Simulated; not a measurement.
**Response to strain in VSi2**

Consider VSi$_{2}$ (space group P6_422, No. 181; a = 4.567 Å, c = 6.366 Å). Axes: x lies along a and z along c of the hexagonal cell.

Strains are applied to the cell and any free atomic positions relax; under biaxial strain the out-of-plane vector relaxes too; under stress the whole cell relaxes.

The values are results of PBE/PAW, no spin-orbit coupling, earlier PAW set, not measurements.

Notes on the quantities. pressure: mean of the normal stresses, compression positive; energy relative to the base: free energy F.

| change | pressure | energy relative to the base | volume per atom |
|---|---|---|---|
| base | 0.0 GPa | 0 meV/atom | 12.78 Å³ |
| biaxial strain −2.97 %, plane normal [001], relaxed out of plane | 9.1 GPa | – | 12.17 Å³ |
| biaxial strain +0.93 %, plane normal [001], relaxed out of plane | -2.3 GPa | – | 12.97 Å³ |
| isotropic strain −0.95 % | 5.3 GPa | +5.9 meV/atom | 12.41 Å³ |
| uniaxial strain ε_xx = −1.14 % | 2.0 GPa | +2.0 meV/atom | 12.63 Å³ |
| uniaxial strain ε_yy = −1.85 % | 3.3 GPa | +5.3 meV/atom | 12.54 Å³ |
| uniaxial strain ε_zz = −1.03 % | 2.1 GPa | +1.9 meV/atom | 12.64 Å³ |
| uniaxial stress, 8 GPa compression along x | – | +6.7 meV/atom | 12.58 Å³ |
| tensor shear ε_xz = +3.99 % | 0.6 GPa | +34 meV/atom | 12.75 Å³ |

Without a gap, meshes like the base's 12×12×8 leave anisotropic stresses uncertain by several tenths of a GPa, and small strain energies with them. Stability under load was not tested beyond the relaxation. Starting moments died away, wholly or in part, for the base; another magnetic solution may exist. All final runs are without spin polarisation. An odd electron count without spin: VSi2.
